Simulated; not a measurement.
Consider this model of liquid or glassy (it is in mid-quench) C64. The frame is taken from the quench, at a set temperature of 2025 K (mean kinetic temperature of the ramp that ends there 2041 K), run with the CHGNet potential and a short-range wall. The volume is set by the preparation, not predicted. It is a model cell: composition and starting density were chosen by hand, and all elements were melted together. Levels lie close to the Fermi energy in this frame, and no moments were tried. The stretch lasted under a few ps.

```xyz
64
Lattice="8.4178 0.0000 0.0000 0.0000 8.4178 0.0000 0.0000 0.0000 8.4178" Properties=species:S:1:pos:R:3 pbc="T T T"
C      5.3004     7.0387     3.0382
C      6.6955     1.3858     2.5630
C      7.2007     4.9841     7.3406
C      1.0143     5.8482     5.1901
C      2.5526     3.4586     1.4001
C      0.1729     1.7007     3.9409
C      2.6956     7.5837     7.2132
C      7.0721     8.0468     6.5199
C      7.7243     1.0235     1.5259
C      1.7222     8.4058     6.8418
C      3.3027     7.4066     0.1479
C      0.4027     6.1254     4.0218
C      7.7353     7.0228     4.1661
C      3.3848     1.2732     3.9516
C      3.1591     1.3221     5.3457
C      4.5840     4.6574     3.6869
C      0.5936     4.6834     0.6968
C      3.0499     7.6329     2.7300
C      1.2681     8.1672     1.0623
C      4.5032     7.7208     2.4310
C      7.3580     6.3314     2.2578
C      5.2135     3.4276     4.0274
C      1.9120     1.2417     5.9366
C      3.5558     2.7738     7.7377
C      5.9400     1.5646     8.2350
C      2.7029     6.1669     5.1984
C      3.4271     6.9017     6.1186
C      1.1036     1.0630     3.0834
C      5.7346     6.5965     0.3865
C      7.7137     4.4491     6.0824
C      3.2855     6.3850     3.9003
C      5.3691     1.8470     2.2594
C      4.8286     6.7045     6.4228
C      0.6318     4.8715     6.1158
C      5.6562     5.6600     7.5641
C      0.1823     5.7187     2.7408
C      0.8513     8.2821     8.0398
C      0.8104     4.7598     2.1967
C      2.6268     3.7430     7.3733
C      7.9364     0.2191     7.7244
C      4.4324     5.9438     3.3658
C      7.6978     5.1538     0.1777
C      1.2682     2.4373     5.7655
C      7.2637     2.0234     3.5980
C      3.8977     1.7741     6.6800
C      2.3369     0.5359     3.3315
C      4.6452     7.2144     0.8284
C      6.8602     6.1612     0.9945
C      6.4597     3.0605     4.3611
C      3.8021     2.7563     0.7629
C      2.5067     7.6666     1.3118
C      5.0841     2.0107     0.7866
C      7.5107     7.4660     5.4753
C      0.1798     2.5617     4.9797
C      0.4756     0.5587     1.9141
C      7.2207     1.0206     0.1337
C      6.7889     6.9212     3.2867
C      2.1419     4.1655     2.5197
C      7.4050     3.5421     5.1736
C      5.6116     8.1244     6.7985
C      4.3699     2.0467     3.3189
C      1.7589     4.0562     0.2435
C      5.1991     1.2840     7.0584
C      1.6425     3.7349     6.1839
```

These are PBE, scalar-relativistic without spin-orbit coupling (plane waves to 420 eV, PAW) values and carry that method's errors. Sampling: one k-point at (1/4, 1/4, 1/4); Fermi-Dirac width 0.1 eV; no spin polarisation. One k-point is coarse where levels lie close to the Fermi energy, as here: forces can move by some tenths of an eV/Å on a denser mesh.

What static pressure (without the ions' kinetic part) does the frame have on this sampling and cutoff?

6.42 GPa

Which atoms bear the largest forces, and how large is the r.m.s. force component?

C20 (14.57 eV/Å along [-0.45, 0.52, -0.73]), C1 (13.62 eV/Å along [0.64, -0.49, 0.60]), C13 (9.05 eV/Å along [0.16, 0.12, 0.98]), C52 (8.82 eV/Å along [-0.32, 0.32, 0.89]), C57 (8.41 eV/Å along [-0.82, 0.25, -0.51]), C38 (8.30 eV/Å along [0.56, -0.49, -0.67]), C4 (7.78 eV/Å along [0.91, -0.12, 0.40]), C7 (7.48 eV/Å along [0.88, -0.46, -0.08]). The r.m.s. component is 3.10 eV/Å.
